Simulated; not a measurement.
Starting structure for the (001) surface of zinc-blende ZnSe, full plane of Zn dimers (bottom of the slab: anion dimers).

```
CELL_PARAMETERS angstrom
      8.10981     0.00000     0.00000
      0.00000     8.10981     0.00000
      0.00000     0.00000    29.00000
ATOMIC_POSITIONS crystal
  Se 0.00000 0.09463 0.27845
  Se 0.00000 0.40537 0.27845
  Se 0.50000 0.09463 0.27845
  Se 0.50000 0.40537 0.27845
  Zn 0.25000 0.00000 0.32089
  Zn 0.25000 0.50000 0.32089
  Zn 0.75000 0.00000 0.32089
  Zn 0.75000 0.50000 0.32089
  Se 0.25000 0.25000 0.37033
  Se 0.25000 0.75000 0.37033
  Se 0.75000 0.25000 0.37033
  Se 0.75000 0.75000 0.37033
  Zn 0.00000 0.25000 0.41977
  Zn 0.00000 0.75000 0.41977
  Zn 0.50000 0.25000 0.41977
  Zn 0.50000 0.75000 0.41977
  Se 0.00000 0.00000 0.46920
  Se 0.00000 0.50000 0.46920
  Se 0.50000 0.00000 0.46920
  Se 0.50000 0.50000 0.46920
  Zn 0.25000 0.00000 0.51864
  Zn 0.25000 0.50000 0.51864
  Zn 0.75000 0.00000 0.51864
  Zn 0.75000 0.50000 0.51864
  Se 0.25000 0.25000 0.56807
  Se 0.25000 0.75000 0.56807
  Se 0.75000 0.25000 0.56807
  Se 0.75000 0.75000 0.56807
  Zn 0.00000 0.25000 0.61751
  Zn 0.00000 0.75000 0.61751
  Zn 0.50000 0.25000 0.61751
  Zn 0.50000 0.75000 0.61751
  Se 0.00000 0.00000 0.66694
  Se 0.00000 0.50000 0.66694
  Se 0.50000 0.00000 0.66694
  Se 0.50000 0.50000 0.66694
  Zn 0.25000 0.09204 0.72155
  Zn 0.25000 0.40796 0.71121
  Zn 0.75000 0.09204 0.72155
  Zn 0.75000 0.40796 0.71121
```

The numbers are results of PBE (plane waves to 420 eV, PAW), not measurements.

Slab: 40 atoms, 12.8 Å thick at the start with caps and adatoms (thin: gaps and levels are the slab's own); k 3x3x1, smearing 0.025 eV, dipole-corrected; 8 atoms held, the rest relaxed; start symmetry kept, larger cells not searched; no spin, no spin-orbit, no U. Held atoms (counted from 1): 9, 10, 11, 12, 13, 14, 15, 16.

Which atoms move most when this structure relaxes, how far, and what energy is gained?

the energy falls by 1.15 eV. It is one candidate, not shown to be the stable structure of the face. Moves over a fifth of the largest (Å, atoms counted from 1):

```
atom    Δx     Δy     Δz
----  ----  -----  -----
Zn37  0.00   0.11  -0.48
Zn39  0.00   0.11  -0.48
Se1   0.00   0.03  -0.25
Se2   0.00  -0.03  -0.25
Se3   0.00   0.03  -0.25
Se4   0.00  -0.03  -0.25
Zn38  0.00  -0.11  -0.18
Zn40  0.00  -0.11  -0.18
Zn5   0.00   0.13  -0.05
Zn6   0.00  -0.13  -0.05
Zn7   0.00   0.13  -0.05
Zn8   0.00  -0.13  -0.05
```

Path of the relaxation:

| step | E − E_final (eV) |
|---|---|
| 1 | 1.149 |
| 2 | 0.277 |
| 3 | 0.023 |
| 4 | 0.001 |
| 5 | 0.001 |
| 6 | 0.000 |
